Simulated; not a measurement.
Input and output of a self-consistent single point for a (111) slab of Rh (cut from a parent of space group no. 225; 5 atoms in the cell) (unnamed code).

Level of theory: PBE (plane waves, PAW; the unnamed code).

```xyz
5
Lattice="2.7004 0.0000 0.0000 1.3502 2.3386 0.0000 0.0000 0.0000 22.8196" Properties=species:S:1:pos:R:3 pbc="T T T"
Rh     1.3502     0.7795     7.0000
Rh     2.7004     1.5591     9.2049
Rh     0.0000     0.0000    11.4098
Rh     1.3502     0.7795    13.6147
Rh     2.7004     1.5591    15.8196
```

Reference input (self-consistent single point, DFT, PBE, plane waves, default PAW files): basis.ecutwfc = 420 eV; kpoints.mp_grid.grid = 13 13 1; hamiltonian.xc = pbe; hamiltonian.pseudopotentials = {kind: paw} (the program's default PAW files); scf.occupations.method = fermi_dirac; scf.occupations.width = 0.1 eV. This run's input differs from it in these lines:

Unnamed-code input:
```diff
@@ -15,3 +15,3 @@
 kpoints:
-  mp_grid: { grid: [13, 13, 1] }
+  mp_grid: { grid: [16, 16, 1] }
 hamiltonian:
```

Output (repeated stretches shortened):

```
SCF iter   1: F=—  HF=-32012.956096 eV  |F-HF|=—  |Δ(HF+E_count)|=         —  Δρ=4.99e-3  dr2=3.73e-2  ethr=1.77e-3  ⟨swp⟩=8.4  Hψ=6973  notcnv=0  defer=3
all-band conjugate gradients solve this SCF's bands
preconditioner: auto → LDOS
SCF iter   2: F=—  HF=-32012.955111 eV  |F-HF|=—  |Δ(HF+E_count)|=   9.85e-4  Δρ=2.46e-3  dr2=5.53e-3  ethr=4.38e-5  ⟨swp⟩=2.1  Hψ=2704  notcnv=0  defer=11
   [... lines left out ...]
SCF iter   5: F=—  HF=-32012.954109 eV  |F-HF|=—  |Δ(HF+E_count)|=   5.00e-6  Δρ=1.60e-4  dr2=9.14e-5  ethr=5.69e-7  ⟨swp⟩=2.2  Hψ=2157  notcnv=0  defer=11
SCF iter   6: F=—  HF=-32012.954100 eV  |F-HF|=—  |Δ(HF+E_count)|=   8.45e-6  Δρ=3.29e-5  dr2=1.82e-6  ethr=1.07e-7  ⟨swp⟩=2.1  Hψ=2248  notcnv=0  defer=11
SCF iter   7: F=—  HF=-32012.954101 eV  |F-HF|=—  |Δ(HF+E_count)|=   9.54e-7  Δρ=1.18e-5  dr2=1.93e-7  ethr=2.14e-9  ⟨swp⟩=3.3  Hψ=3211  notcnv=0  defer=12
SCF iter   8: F=-32012.954101 eV  HF=-32012.954101 eV  |F-HF|=3.29e-8  |Δ(HF+E_count)|=   2.93e-7  Δρ=3.08e-6  dr2=7.65e-9  ethr=1.18e-10  ⟨swp⟩=10.3  Hψ=6677  notcnv=0
SCF 1 converged in 8 iterations: F = -32012.954101 eV  dr2 = 7.65e-9
Free energy (F): -32012.954101 eV
Internal energy: -32012.681604 eV  (E = F + TS)
E sigma→0 (E₀):  -32012.817853 eV
Entropy (-TS):   -0.272497 eV (-54.499 meV/atom)
Fermi energy:    7.973380 eV
--- Forces (eV/Å), atoms counted from 1 ---
  atom   1  Rh    -0.00000000     0.00000000     0.21254969
  atom   2  Rh     0.00000000     0.00000000    -0.23728551
  atom   3  Rh    -0.00000000     0.00000000     0.00000000
  atom   4  Rh    -0.00000000    -0.00000000     0.23728551
  atom   5  Rh     0.00000000     0.00000000    -0.21254969
--- Stress (GPa, compression-positive) ---
       -1.808495      -0.000000       0.000000
       -0.000000      -1.808495       0.000000
        0.000000       0.000000      -0.919965
  P = ⅓ Tr σ = -1.5123 GPa (-15.123 kbar)
  The stress holds the Pulay correction. Without it, at fixed plane waves, as pw.x and ABINIT print it: P = -1.5644 GPa
```

The run converged in 8 iterations. Against the reference run the free energy is nearly the same (within 1 meV/atom) and the largest force goes from 0.246 to 0.237 eV/Å.

The starting cell has typed, rounded lattice constants, without a prior relaxation at this level. The slab is cut from that crystal, and its faces are unrelaxed. Its lattice was rescaled by up to half a per cent. Spin polarisation is off.
